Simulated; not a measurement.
## Carrier properties of InP (I-4m2)

Here is the system:

```xyz
2
Lattice="0.0000 2.8774 3.0065 2.8774 0.0000 3.0065 2.8774 2.8774 0.0000" Properties=species:S:1:pos:R:3 pbc="T T T"
In     0.0000     0.0000     0.0000
P      1.4387     1.4387     1.5032
```

Level of theory: PBEsol with spin-orbit coupling, rigid bands (plane waves, PAW). Condition of this run: biaxial stress xx = yy = 2 GPa (compression positive) (the target of the relaxation). How the cell was made: cell and atoms relaxed with PBEsol, then loaded as said.

| Item | Result |
|---|---|
| band gap | 0.57 eV |
| electron conductivity mass (300 K, dilute) | 0.059 (x), 0.059 (y), 0.071 (z) mₑ |
| hole conductivity mass (300 K, dilute) | 0.37 (x), 0.37 (y), 0.52 (z) mₑ |
| effective density of states N_c (300 K) | 3.5e17 cm⁻³ |
| effective density of states N_v (300 K) | 9.5e18 cm⁻³ |
| density-of-states mass, electrons | 0.058 mₑ |
| density-of-states mass, holes | 0.52 mₑ |
| Seebeck coefficient, n-type 1e19 cm⁻³, 300 K | -46 μV/K |
| Seebeck coefficient, p-type 1e19 cm⁻³, 300 K | 279 μV/K |
| best p-type power factor at 300 K for τ = 10 fs (best axis; densities from 1e16 to 1e21 cm⁻³ tried, whether or not they can be reached) | 9.9 μW/(cm·K²) at 3e20 cm⁻³ |

Rigid bands; masses and Seebeck coefficients take one relaxation time τ for all states and one kind of carrier; polarons and phonon drag are left out.
